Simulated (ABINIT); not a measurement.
Band structure of Cl (P1, 4 atoms in the cell).

```yaml
crystal:
  lattice:
    - [2.24000, -3.12000, 0.00000]
    - [2.24000, 3.12000, 0.00000]
    - [0.00000, 0.00000, 8.26000]
  atoms:
    - { symbol: Cl, position: [0.88260, 0.88360, 0.89136] }
    - { symbol: Cl, position: [0.61927, 0.62147, 0.40179] }
    - { symbol: Cl, position: [0.37489, 0.37869, 0.60781] }
    - { symbol: Cl, position: [0.12325, 0.11624, 0.09904] }
```

Level of theory: PBE, norm-conserving pseudopotentials (PseudoDojo nc-sr-05 PBE standard) (plane waves; ABINIT 10.0.3).

Settings: pseudos = [Cl.upf]; ecut = 29 Ha; ixc = 11; occopt = 3; tsmear = 0.00036749 Ha; ngkpt = 5 5 2; nshiftk = 1; shiftk = 0 0 0; potentials = PseudoDojo nc-sr-05 PBE standard; kptopt = 1; nstep = 100; toldfe1 = 1e-09 Ha; ndtset = 2.

The starting cell has typed, rounded lattice constants, without a prior relaxation at this level. Its atoms were displaced at random from the sites of space group no. 64.

Task: Predict the gap along the standard path and the places of the band edges.

Result: The gap along the path is 2.40 eV, direct at Γ to within 0.01 eV.

Levels in eV from the top of the valence band on the SCF mesh, bands 11 to 18:
| point | 11 | 12 | 13 | 14 | 15 | 16 | 17 | 18 |
|---|---|---|---|---|---|---|---|---|
| Γ | -0.69 | -0.27 | -0.09 | 0.00 | 2.40 | 3.07 | 6.91 | 7.32 |
| X | -0.93 | -0.73 | -0.21 | -0.03 | 2.60 | 2.79 | 8.62 | 9.18 |
| S | -0.61 | -0.57 | -0.16 | -0.13 | 2.86 | 2.87 | 8.28 | 8.31 |
| R | -0.49 | -0.45 | -0.03 | 0.00 | 2.70 | 2.76 | 8.53 | 8.54 |
| A | -0.50 | -0.46 | -0.41 | -0.38 | 2.65 | 2.69 | 9.14 | 9.22 |
| Z | -0.62 | -0.52 | -0.05 | -0.04 | 2.63 | 2.69 | 7.37 | 7.44 |
| Y | -1.06 | -0.92 | -0.27 | -0.03 | 2.50 | 2.78 | 8.37 | 8.63 |
| X1 | -0.93 | -0.73 | -0.21 | -0.03 | 2.60 | 2.79 | 8.62 | 9.18 |
| A1 | -0.50 | -0.46 | -0.41 | -0.38 | 2.65 | 2.69 | 9.14 | 9.22 |
| T | -0.71 | -0.62 | -0.57 | -0.47 | 2.56 | 2.60 | 8.78 | 8.89 |
